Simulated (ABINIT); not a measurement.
**Input and output of a self-consistent single point for PtAl₂ (P1, 3 atoms in the cell) (ABINIT)**

Level of theory: PBE, norm-conserving pseudopotentials (PseudoDojo nc-sr-05 PBE standard) (plane waves; ABINIT).

Input as run:

```
# PtAl2, PseudoDojo nc-sr-05 PBE standard
pp_dirpath "./"
pseudos "Al.upf, Pt.upf"
acell 3*1.0
rprim
         0.0000000000    5.5841406983    5.5841406983
         5.5841406983    0.0000000000    5.5841406983
         5.5841406983    5.5841406983    0.0000000000
natom 3
ntypat 2
znucl 13 78
typat 1 1 2
xred
         0.2564870000    0.2504390000    0.2518300000
         0.7358280000    0.7530830000    0.7572830000
         0.0076850000    0.9964780000    0.9908870000
ecut 42
occopt 6
tsmear 0.1 eV
nband 17
kptopt 1
ngkpt 5 5 5
nshiftk 1
shiftk 0 0 0
nstep 80
tolvrs 1.0e-12
prtwf 0
prtden 0
```

Output (repeated stretches shortened):

```
 Symmetries : space group P1 (#  1); Bravais aP (primitive triclinic)

 -outvars: echo values of preprocessed input variables --------
            acell      1.0000000000E+00  1.0000000000E+00  1.0000000000E+00 Bohr
             ecut      4.20000000E+01 Hartree
              ixc     -101130
         kptrlatt        5    0    0      0    5    0      0    0    5
          kptrlen      3.94858375E+01
            natom           3
            nband          17
            ngfft          48      48      48
             nkpt          63
            nstep          80
             nsym           1
           ntypat           2
           occopt           6
            rprim      0.0000000000E+00  5.5841406983E+00  5.5841406983E+00
                       5.5841406983E+00  0.0000000000E+00  5.5841406983E+00
                       5.5841406983E+00  5.5841406983E+00  0.0000000000E+00
          spgroup           1
           tolvrs      1.00000000E-12
           tsmear      3.67493254E-03 Hartree
            typat      1  1  2
             xred      2.5648700000E-01  2.5043900000E-01  2.5183000000E-01
                       7.3582800000E-01  7.5308300000E-01  7.5728300000E-01
                       7.6850000000E-03  9.9647800000E-01  9.9088700000E-01
            znucl       13.00000   78.00000

== DATASET  1 ==================================================================

 Real(R)+Recip(G) space primitive vectors, cartesian coordinates (Bohr,Bohr^-1):
 R(1)=  0.0000000  5.5841407  5.5841407  G(1)= -0.0895393  0.0895393  0.0895393
 R(2)=  5.5841407  0.0000000  5.5841407  G(2)=  0.0895393 -0.0895393  0.0895393
 R(3)=  5.5841407  5.5841407  0.0000000  G(3)=  0.0895393  0.0895393 -0.0895393
 Unit cell volume ucvol=  3.4825636E+02 bohr^3
 Angles (23,13,12)=  6.00000000E+01  6.00000000E+01  6.00000000E+01 degrees

 getcut: wavevector=  0.0000  0.0000  0.0000  ngfft=  48  48  48
         ecut(hartree)=     42.000   => boxcut(ratio)=   2.08344

12 -101130 2 -1 1876                          pspcod,pspxc,lmax,lloc,mmax
     nproj     2     2     2     0

12 -101130 3 -1 1374                          pspcod,pspxc,lmax,lloc,mmax
     nproj     2     2     2     2

   8.32878940E+02                                ecore*ucvol(ha*bohr**3)

_setup2: Arith. and geom. avg. npw (full set) are    4526.344    4526.317

--- !BeginCycle
solver: {iscf: 7, nstep: 80, nline: 4, wfoptalg: 0, }
tolerances: {tolvrs: 1.00E-12, }
...

     iter   Etot(hartree)      deltaE(h)  residm     vres2
 ETOT  1  -135.14965305499    -1.351E+02 1.351E-01 3.787E+02
 ETOT  2  -135.20476039314    -5.511E-02 4.680E-02 9.067E+02
 ETOT  3  -135.32011418706    -1.154E-01 6.372E-03 1.027E+01
 ETOT  4  -135.32127984757    -1.166E-03 4.380E-03 2.311E-01
 ETOT  5  -135.32130243441    -2.259E-05 3.793E-03 2.229E-02
 ETOT  6  -135.32130459231    -2.158E-06 5.262E-03 5.870E-04
   [... 2 lines left out ...]
 ETOT  9  -135.32130462814    -6.850E-12 6.369E-04 5.859E-07
 ETOT 10  -135.32130462820    -6.256E-11 4.734E-04 1.225E-09
 ETOT 11  -135.32130462820    -2.899E-12 2.149E-04 5.786E-11
 ETOT 12  -135.32130462820     1.279E-12 3.115E-04 3.830E-12
 ETOT 13  -135.32130462820    -2.302E-12 2.465E-04 2.953E-13

 At SCF step   13       vres2   =  2.95E-13 < tolvrs=  1.00E-12 =>converged.

 Cartesian components of stress tensor (hartree/bohr^3)
  sigma(1 1)= -9.29246502E-05  sigma(3 2)= -3.26287168E-05
  sigma(2 2)= -9.80885025E-05  sigma(3 1)=  6.35656684E-05
  sigma(3 3)= -9.58506339E-05  sigma(2 1)=  6.90387928E-05

 ----iterations are completed or convergence reached----

 reduced coordinates (array xred) for    3 atoms
       0.256487000000      0.250439000000      0.251830000000
       0.735828000000      0.753083000000      0.757283000000
       0.007685000000      0.996478000000      0.990887000000
 cartesian forces (eV/Angstrom) at end:
    1     -0.17862959306209    -0.11471608954785    -0.01115162809281
    2     -0.30723803694605     0.12286572788389     0.21180785662482
    3      0.48586763000814    -0.00814963833604    -0.20065622853201
 frms,max,avg= 2.2996211E-01 4.8586763E-01   9.829E-08 -4.072E-08  9.880E-08 e/A
 length scales=  1.000000000000  1.000000000000  1.000000000000 bohr
              =  0.529177208590  0.529177208590  0.529177208590 angstroms
 Fermi (or HOMO) energy (hartree) =   0.32548   Average Vxc (hartree)=  -0.39778
 Eigenvalues (hartree) for nkpt=  63  k points:
 kpt#   1, nband= 17, wtk=  0.00800, kpt=  0.0000  0.0000  0.0000 (reduced coord)
  -3.31649   -1.63208   -1.63197   -1.63191   -0.05531    0.13402    0.13539    0.13579
   0.18497    0.18505    0.42894    0.45858    0.46144    0.46253    0.51910    0.51929
   0.52068
      occupation numbers for kpt#   1
   2.00000    2.00000    2.00000    2.00000    2.00000    2.00000    2.00000    2.00000
   2.00000    2.00000    0.00000    0.00000    0.00000    0.00000    0.00000    0.00000
   0.00000
 prteigrs : prtvol=0 or 1, do not print more k-points.

--- !EnergyTerms
comment             : Components of total free energy in Hartree
kinetic             :  3.89706113057303E+01
hartree             :  3.83845176290575E+01
xc                  : -2.59872855772060E+01
Ewald energy        : -7.88202716191014E+01
psp_core            :  2.39156851940498E+00
local_psp           : -1.19021470858475E+02
non_local_psp       :  8.76117754400995E+00
internal            : -1.35321153056579E+02
'-kT*entropy'       : -1.51571625067691E-04
total_energy        : -1.35321304628204E+02
total_energy_eV     : -3.68227996467407E+03
band_energy         : -1.37983146003427E+01
...

-Cartesian components of stress tensor (GPa)         [Pressure=  2.8133E+00 GPa]
- sigma(1 1)= -2.73393714E+00  sigma(3 2)= -9.59969828E-01
- sigma(2 2)= -2.88586289E+00  sigma(3 1)=  1.87016622E+00
- sigma(3 3)= -2.82002254E+00  sigma(2 1)=  2.03119107E+00

 Calculation completed.
```

The run converged in 13 iterations.

The starting cell has typed, rounded lattice constants, without a prior relaxation at this level. Its atoms were displaced at random from the sites of space group no. 225. Spin polarisation is off.

Cost on one core of a shared machine: roughly 8 min.
